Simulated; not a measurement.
The reference is CaSe in the rock salt structure (space group Fm-3m, No. 225; a = 5.958 Å). Axes: x, y, z lie along the cube axes.

Calculations: PBE, without spin-orbit coupling.

Before the change:

| Quantity | Result |
|---|---|
| Band gap | 2.08 eV |
| Valence-band top at Γ | 0.00, 0.00, 0.00 eV |
| Pressure | 0.00 GPa |

It is then changed as follows: a pure shear with ε_xy = ε_yx = 0.0171, atoms relaxed at fixed cell.

Problem. Estimate the effect on the band gap, valence-band top at Γ, pressure and energy relative to the base.

Solution. The band gap falls by 0.105 eV to 1.98 eV; the valence-band top at Γ (three highest levels, from the VBM) changes from 0.00, 0.00, 0.00 eV to 0.00, -0.10, -0.19 eV; the pressure (mean of the normal stresses, compression positive) stays essentially unchanged (0.00 GPa against 0.01 GPa); the energy goes up by 2.6 meV/atom.

The cells carry an imposed strain or load. No phonon test of stability was made.
